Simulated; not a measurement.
# A worked fit of the energy against the cutoff, with one run withheld: BAs (R3m, 2 atoms in the cell)

```
CELL_PARAMETERS angstrom
      0.00000     2.38283     2.38283
      2.38283     0.00000     2.38283
      2.38283     2.38283     0.00000
ATOMIC_POSITIONS crystal
  B  0.00606 0.00606 0.00606
  As 0.25000 0.25000 0.25000
```

Method of the run: PBE, PAW files (plane waves).

Base settings: basis.ecutwfc = 420 eV; kpoints.mp_grid.grid = 9 9 9; hamiltonian.xc = pbe; hamiltonian.pseudopotentials = {kind: paw} (the program's default PAW files); scf.occupations.method = fermi_dirac; scf.occupations.width = 0.02 eV.

The last step of the ladder, which sets the zero, is basis.ecutwfc = 1010 eV.

The starting cell has typed, rounded lattice constants, without a prior relaxation at this level. Its lattice was rescaled by up to half a per cent. One atom was moved a little off its site on purpose.

An empirical form for the window shown: the miss falls exponentially with the largest wave vector, which goes as √cutoff: ln(ΔF) = a + b·√cutoff.

```
basis.ecutwfc  √cutoff (√eV)  F less the last step's (meV/atom)  ln of it
-------------  -------------  ---------------------------------  --------
230 eV                15.166                             938.93     6.845
250 eV                15.811                             424.82     6.052
295 eV                17.176                                  ?         ?
335 eV                18.303                              16.32     2.792
380 eV                19.494                               3.15     1.147
```

**Question.** Fit the line to the 4 rows given and predict the withheld one.

**Answer.** Means: x̄ = 17.194, ȳ = 4.2090. Σ(x − x̄)(y − ȳ) = -16.51 and Σ(x − x̄)² = 12.55, so b = -1.316 and a = ȳ − b·x̄ = 26.836; ΔF halves for each 0.53 in √cutoff. The largest residual of the fitted rows is 0.043. At x = 17.176 the line gives 4.232, that is 68.9 meV/atom. The run gave 67.90 meV/atom, a miss of 1.00 meV/atom (1 %). The table is a window of a longer ladder. The rows were chosen because the form fits them, the withheld one included, so this shows the method and is no test of the form.

Left out of this page: 10 runs of the series outside the window shown, repeating another row's setting, or not comparable.

Keys are those of the program.
